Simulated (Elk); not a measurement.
Worked example: self-consistent single point of RbBr (Fm-3m, 2 atoms in the cell) in Elk.

Method: PBEsol, all-electron FP-LAPW, Elk's shipped species files, APW+lo basis with extra local orbitals in Elk.

```yaml
crystal:
  lattice:
    - [0.00000, 3.42312, 3.42312]
    - [3.42312, 0.00000, 3.42312]
    - [3.42312, 3.42312, 0.00000]
  atoms:
    - { symbol: Rb, position: [0.00000, 0.00000, 0.00000] }
    - { symbol: Br, position: [0.50000, 0.50000, 0.50000] }
```

Reference input (self-consistent single point, DFT, PBE, all-electron FP-LAPW, Elk's shipped species files, APW+lo basis with extra local orbitals): xctype = 20; rgkmax = 8; swidth = 0.00183747 Ha; ngridk = 7 7 7; tforce = true; gmaxvr = 18 1/bohr; lmaxapw = 10; lmaxo = 8; nxlo = 2; lorbcnd = true; lradstp = 2; nrmtscf = 2. This run's input differs from it in these lines:

```diff
@@ -4,3 +4,3 @@
 xctype
-  20
+  22
```

Output (repeated stretches shortened):

```
│ Self-consistent loop started │
│ Loop number : 1 │
 total energy                :     -5593.34139539
│ Loop number : 2 │
 total energy                :     -5593.24356713
RMS change in Kohn-Sham potential (target) :   0.1052913308     (  0.1000000000E-05)
Absolute change in total energy (target)   :   0.9782825960E-01 (  0.1000000000E-03)
│ Loop number : 3 │
 total energy                :     -5592.55028948
RMS change in Kohn-Sham potential (target) :   0.9652267177E-01 (  0.1000000000E-05)
Absolute change in total energy (target)   :   0.7177347194     (  0.1000000000E-03)
│ Loop number : 4 │
   [... lines left out ...]
Absolute change in total energy (target)   :   0.1369938653E-02 (  0.1000000000E-03)
│ Loop number : 13 │
 total energy                :     -5584.71266274
RMS change in Kohn-Sham potential (target) :   0.2436693463E-06 (  0.1000000000E-05)
Absolute change in total energy (target)   :   0.3262316295E-03 (  0.1000000000E-03)
│ Loop number : 14 │
 total energy                :     -5584.71265994
RMS change in Kohn-Sham potential (target) :   0.6366029094E-07 (  0.1000000000E-05)
Absolute change in total energy (target)   :   0.8436465578E-04 (  0.1000000000E-03)
Convergence targets achieved

│ Loop number : 15 │

Energies :
 Fermi                       :     0.393460965018E-01
 total energy                :     -5584.71265603

Density of states at Fermi energy :   0.5442103235E-07
 (states/Hartree/unit cell)

Estimated indirect band gap :   0.1553308567
 from k-point      1 to k-point      1
Estimated direct band gap   :   0.1553308567
 at k-point      1

Charges :
 core                        :    46.00000000
 valence                     :    26.00000000
 interstitial                :    3.087794093
 muffin-tins (core leakage)
  species :    1 (Rb)
   atom    1                 :    35.39871725     (  0.9320249136E-04)
  species :    2 (Br)
   atom    1                 :    33.51348866     (  0.2362097794E-04)
 total in muffin-tins        :    68.91220591
   [... lines left out ...]
   total force               :    -0.00000000    0.00000000    0.00000000
   total magnitude           :     0.00000000
 species :    2 (Br)
  atom :    1
   Hellmann-Feynman          :     0.00000000    0.00000000   -0.00000000
   IBS                       :    -0.00000000   -0.00000000    0.00000000
   total force               :     0.00000000   -0.00000000   -0.00000000
   total magnitude           :     0.00000000
```

The run converged in 15 iterations. The count includes the last loop, which Elk runs after its targets are met. Against the reference run the gap on the mesh goes from 4.380 to 4.227 eV.

The starting cell comes from a database of computed structures (which also holds hypothetical and non-ambient phases and stackings), without a prior relaxation at this level. Its lattice was rescaled by a random factor within 2.5 % of one. Values depend on the basis (sphere radii, cutoffs, local orbitals), which need not be converged.

Cost on one core of a shared machine: roughly 50 s.
